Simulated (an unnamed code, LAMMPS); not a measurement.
Crystalline C (diamond), 1000 atoms, one frame of classical dynamics at 600 K, cell scaled from the potential's lattice parameter to the PBE one and held

Cell 17.86 × 17.86 × 17.86 Å, C1000, 1000 atoms. Prepared with Erhart-Albe potential (SiC_Erhart-Albe.tersoff) (LAMMPS): 30 ps at 600 K at fixed volume, last frame. 

Reference forces: PBE, support functions at accuracy medium on the grid of 420 eV (unnamed code), root mean square 1.245 eV/Å. Code of the cheap level: LAMMPS.

```
level                                                                 force error, rms (eV/Å)  slope of its forces against PBE's
--------------------------------------------------------------------  -----------------------  ---------------------------------
classical potential, Erhart-Albe potential (SiC_Erhart-Albe.tersoff)               (withheld)                               1.48
```

Q: Some entries are withheld; supply them.

A: 
- classical potential, Erhart-Albe potential (SiC_Erhart-Albe.tersoff), force error, rms (eV/Å): 0.632
